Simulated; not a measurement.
Starting structure for W on the 1x1 (100) surface of monoclinic HfO2 (cut with top plane 2 O), one in a 1x1 cell, started at the site 'top O'.

Host crystal: monoclinic HfO2, with a band gap (PBE, scalar-relativistic without spin-orbit coupling).

```
CELL_PARAMETERS angstrom
      5.21201     0.00000     0.00000
      0.00000     5.35246     0.00000
      0.00000     0.00000    28.50000
ATOMIC_POSITIONS crystal
  O  0.18629 0.86339 0.33630
  O  0.31371 0.36339 0.33630
  Hf 0.07292 0.16028 0.37287
  Hf 0.42708 0.66028 0.37287
  O  0.73895 0.90072 0.39944
  O  0.76105 0.40072 0.39944
  O  0.24321 0.43921 0.42373
  O  0.25679 0.93921 0.42373
  Hf 0.55357 0.17504 0.45058
  Hf 0.94643 0.67504 0.45058
  O  0.66702 0.50181 0.48738
  O  0.83298 0.00181 0.48738
  O  0.16702 0.67450 0.51262
  O  0.33298 0.17450 0.51262
  Hf 0.05357 0.00128 0.54942
  Hf 0.44643 0.50128 0.54942
  O  0.74321 0.73711 0.57627
  O  0.75679 0.23711 0.57627
  O  0.23895 0.27559 0.60056
  O  0.26105 0.77559 0.60056
  Hf 0.57292 0.01603 0.62713
  Hf 0.92708 0.51603 0.62713
  O  0.68629 0.31293 0.66370
  O  0.81371 0.81293 0.66370
  W  0.68629 0.31293 0.74581
```

Calculation: PBE (plane waves to 420 eV, PAW).

Set-up: 25 atoms, 9.3 Å thick at the start under the adsorbate (thin: gaps and levels are the slab's own); mesh 4x4x1; 0.01 eV smearing; dipole correction on; 12 atoms held, the rest relaxed; no symmetry held; spin-polarised, no spin-orbit, no U, no dispersion correction. Held atoms (counted from 1): 1, 2, 3, 4, 5, 6, 7, 8, 9, 10, 11, 12.

### Question
Which atoms move most when this structure relaxes, how far, and what energy is gained?

### Answer
the energy falls by 2.15 eV. The run ends with a moment of 4.0 μB a cell. At the end it is bonded to 4 Hf + 2 O. In PBE it is, or lies within 0.03 eV of, the lowest of the starts that converged. Moves over a fifth of the largest (Å, atoms counted from 1):

```
atom     Δx     Δy     Δz
----  -----  -----  -----
W25   -1.29   1.12  -1.39
O24   -0.45  -0.27   0.24
```

Path of the relaxation:

```
step  E − E_final (eV)  largest force component (eV/Å)
----  ----------------  ------------------------------
1                2.148                           1.744
5                1.183                           0.616
8                0.807                           0.439
12               0.526                           0.289
15               0.319                           0.541
19               0.164                           0.405
23               0.011                           0.222
28               0.000                           0.011
```
